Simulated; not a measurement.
# A short convergence ladder for KVF3 (P4mm, 5 atoms in the cell)

```yaml
crystal:
  lattice:
    - [4.15001, 0.00000, 0.00000]
    - [0.00000, 4.15001, 0.00000]
    - [0.00000, 0.00000, 4.15001]
  atoms:
    - { symbol: K, position: [0.00000, 0.00000, 0.01205] }
    - { symbol: V, position: [0.50000, 0.50000, 0.50000], spin: 2.0 }
    - { symbol: F, position: [0.00000, 0.50000, 0.50000] }
    - { symbol: F, position: [0.50000, 0.00000, 0.50000] }
    - { symbol: F, position: [0.50000, 0.50000, 0.00000] }
```
(The spins are starting values, not results.)

Base method: LDA (PW92), default PAW files made with PBE (plane waves).

Base settings: basis.ecutwfc = 420 eV; kpoints.mp_grid.grid = 6 6 6; hamiltonian.xc = lda; hamiltonian.pseudopotentials = {kind: paw} (the program's default PAW files); magnetization.spin_polarized = true; scf.occupations.method = fermi_dirac; scf.occupations.width = 0.01 eV.

**The width of Fermi-Dirac smearing**

The mesh stays at the base's, so the ladder's end is converged at best in this setting alone.

Narrow widths need finer meshes than wide ones, so the last steps can hold mesh noise.

Pressure and forces are not tabulated; both settle smoothly as the width narrows.

The magnetic state is not the same in all runs (site moments differ, or a search went on to a lower state), so steps between rows are not convergence errors alone.

```csv
scf.occupations.width,free energy less the last step's (meV/atom),energy extrapolated to zero width less the last step's (meV/atom),net moment (μB/atom)
1 eV,-682.50,-60.85,0.000
0.5 eV,-141.00,40.99,0.452
0.2 eV,-12.17,5.29,0.598
0.1 eV,-1.36,1.02,0.600
0.02 eV,0.00,0.00,0.600
```

Widest scf.occupations.width that holds the energy extrapolated to zero width within 2 meV/atom: 0.1 eV; the step before is off by 5.29 meV/atom. The base run, at 0.01 eV, gives the same energy as the last step.

Widest scf.occupations.width that holds the free energy within 5 meV/atom of the last step, with all finer ones: 0.1 eV; the step before is off by 12 meV/atom.

Widest scf.occupations.width that holds the net moment within 0.05 μB/atom of the last step, with all finer ones: 0.2 eV; the step before is off by 0.15 μB/atom.

On the base run: the starting cell comes from a database of computed structures (which also holds hypothetical and non-ambient phases and stackings), without a prior relaxation at this level. Its lattice was rescaled by up to half a per cent. One atom was moved a little off its site on purpose. With one magnetic atom in the cell only a parallel order is possible. In the base run, with a pressure of about -7 GPa the cell is away from its equilibrium volume at this level. The program's pressure includes its estimate of the finite-basis (Pulay) stress.

Keys are those of the program.
